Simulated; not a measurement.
## Effect of biaxial strain +0.51 %, plane normal [001], relaxed out of plane on SnTe

The reference is SnTe in the rock salt structure (space group Fm-3m, No. 225; a = 6.3712 Å). Axes: x, y, z lie along the cube axes.

Now apply this change: tensile biaxial strain of 0.51 % in the plane normal to [001], as in epitaxy on a mismatched substrate; the out-of-plane cell vector and the atoms relax.

Calculations: Kohn–Sham DFT with the r2SCAN functional, run with PAW and 500 eV plane waves, no spin-orbit coupling, earlier PAW set. Γ-centred 13×13×13 mesh, Fermi–Dirac width 0.05 eV.

```csv
quantity,base,changed,shift
volume per atom,32.33 Å³,32.65 Å³,+0.32 Å³
shortest interatomic distance,6.020 bohr,6.018 bohr,-0.0014 bohr
energy relative to the base (free energy F),0 meV/atom,+0.7 meV/atom,+0.7 meV/atom
"pressure (mean of the normal stresses, compression positive)",0.00 GPa,-0.42 GPa,-0.42 GPa
band gap,0.13 eV,0.16 eV,+0.03 eV
gap character,–,direct at N,–
electron mass (principal values),"0.065, 0.14, 0.14 mₑ (at L)","0.068, 0.11, 0.17 mₑ (at N)",–
out-of-plane strain,–,-0.02 %,–
mean in-plane stress (compression positive),–,-0.6 GPa,–
```

Cost of the whole job for the changed cell (relaxation, final SCF and bands): about 5 core-minutes (a rough figure).

Spin-orbit coupling, missing from the scalar runs, can matter with Te. Effective masses come from finite differences of ±0.01 Å⁻¹. Whether these cells are dynamically stable was not tested. The zero or small gap of SnTe can change with the level of theory. k-point labels follow each cell's own Brillouin zone.
